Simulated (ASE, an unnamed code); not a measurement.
One thermal frame of CoSi2 (fluorite type), cell Co32Si64, begun in the crystal structure [in the CHGNet run: it stayed crystalline; mean temperature 1470 K (target 1470 K); density 4.68 g/cm³, volume +6 % from the start crystal's], 1470 K, computed in the unnamed code (plane waves, PAW) at several levels on the same positions and k-sampling (one point, (1/4, 1/4, 1/4)); no spin polarisation or spin-orbit coupling.

The frame comes from MD with CHGNet (ASE). The base level is PBE (cutoff 420 eV), whose static pressure on this k-sampling is 0.8 GPa. On the run's last frame a denser k-mesh moved the forces by 0.031 eV/Å rms, the static pressure by 0.07 GPa and the free energy by 2 meV/atom, which is about how far such values are converged. CHGNet's forces on these frames are only 0.71 times the DFT ones, so the atoms are displaced more than DFT's own dynamics would at this temperature. That check is the base level's. Differences between levels on one k-sampling err less than the absolute values. Cutoffs of the other levels: 500 eV for r2SCAN, the files' default (420 eV for most) otherwise. Volume per atom 13.62 Å³.

| level | static pressure less the base's (GPa) | rms force change from the base (eV/Å) | cost |
|---|---|---|---|
| PBE | 0 | 0 | (base) |
| r2SCAN | ? | ? | roughly 12 core-minutes |
| PBEsol | ? | ? | around 3 core-minutes (rough) |
| LDA | ? | ? | about 2.4 core-minutes (a rough figure) |

Task: What belongs in the gaps?

Result: 
- r2SCAN, static pressure less the base's (GPa): -4.2
- r2SCAN, rms force change from the base (eV/Å): 0.07
- PBEsol, static pressure less the base's (GPa): -4.5
- PBEsol, rms force change from the base (eV/Å): 0.05
- LDA, static pressure less the base's (GPa): -8.0
- LDA, rms force change from the base (eV/Å): 0.12

The unnamed code is an electronic-structure program.
